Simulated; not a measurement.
**Zr2Cu (I4/mmm, No. 139): properties by level of theory**

```tsv
level (code)	equilibrium lattice constant a (Å)	lattice parameter c (Å)
LDA	3.155	?
PBE	?	11.214
PBEsol	?	11.057
```

Some entries are withheld; supply them.


- LDA, lattice parameter c (Å): 10.943
- PBE, equilibrium lattice constant a (Å): 3.230
- PBEsol, equilibrium lattice constant a (Å): 3.186

The program's density-functional and Hartree–Fock values are scalar-relativistic unless marked +SOC, with PAW data made under PBE.

Static lattice: no zero-point or thermal effects.
